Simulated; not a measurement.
Start from TeO₃ (space group C2/m, No. 12; a = 5.166 Å, b = 8.939 Å, c = 4.974 Å, α = γ = 90.00°, β = 109.62°; a cell from a computed database, its experimental status unchecked; layered, stacked along the Cartesian z axis).

Method: r2SCAN+rVV10, PAW, cutoff 500 eV, no spin-orbit coupling.

Before the change:

The band gap comes out as 2.83 eV.

Now apply this change: the layers are restacked (two layers a cell, second turned by 180° and shifted by a/√3 one way, start C222_1; a/√3 is a third of the long diagonal of a hexagonal layer's cell, and shifts in brackets are in units of the in-plane vectors) and relaxed. The layers don't keep this shift: they slide to an offset of half an in-plane vector, and the symmetry rises to Cmce.

Starting cell:

```yaml
crystal:
  lattice:
    - [-2.57764, 4.47279, 0.00000]
    - [5.16237, 0.00000, 0.00000]
    - [0.00000, 0.00000, -9.36977]
  atoms:
    - { symbol: O, position: [0.87879, 0.87879, 0.00000] }
    - { symbol: O, position: [0.50017, 0.12322, 0.99895] }
    - { symbol: O, position: [0.12322, 0.50017, 0.99895] }
    - { symbol: Te, position: [0.83357, 0.16643, 0.88426] }
    - { symbol: Te, position: [0.16643, 0.83357, 0.88426] }
    - { symbol: O, position: [0.49983, 0.87678, 0.76958] }
    - { symbol: O, position: [0.87678, 0.49983, 0.76958] }
    - { symbol: O, position: [0.12121, 0.12121, 0.76853] }
    - { symbol: O, position: [0.78788, 0.45454, 0.50000] }
    - { symbol: O, position: [0.16650, 0.21012, 0.49895] }
    - { symbol: O, position: [0.54345, 0.83317, 0.49895] }
    - { symbol: Te, position: [0.83310, 0.16690, 0.38426] }
    - { symbol: Te, position: [0.50023, 0.49977, 0.38426] }
    - { symbol: O, position: [0.16683, 0.45655, 0.26958] }
    - { symbol: O, position: [0.78988, 0.83350, 0.26958] }
    - { symbol: O, position: [0.54546, 0.21212, 0.26853] }
```

### Question
Predict the new band gap.

### Answer
The band gap stays almost the same, at 2.84 eV. The difference of 0.01 eV is too small for the k-point sampling of the band edges to settle its sign.

### Question
What happens to the energy relative to the base?

### Answer
The energy grows by 9 meV/atom.

Spin-orbit coupling, missing from the scalar runs, can matter with Te. Stability against distortions was not tested.
